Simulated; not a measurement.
For LiAlO2 (R-3m, No. 166; structure not from a measured cell), PBE (PAW) gives:

lattice parameter a: 2.826 Å
c axis length: 14.351 Å

Problem. What does r²SCAN+rVV10 (PAW) give for the same quantities?

Solution. 
- lattice constant a: 2.792 Å (shrinks by 1.2 %)
- lattice parameter c: 14.103 Å (decreases by 1.7 %)

Changes are worked out from the printed values.

Unless a cell is named, each level is at its own relaxed cell (PBE 8.27, r²SCAN+rVV10 7.93 Å³/atom).

Caveats: the relaxation could not lower the start's symmetry, so the cell can be a saddle point above a distorted one (PBE, r²SCAN+rVV10). The program's density-functional and Hartree–Fock values are scalar-relativistic unless marked +SOC, with PAW data made under PBE.
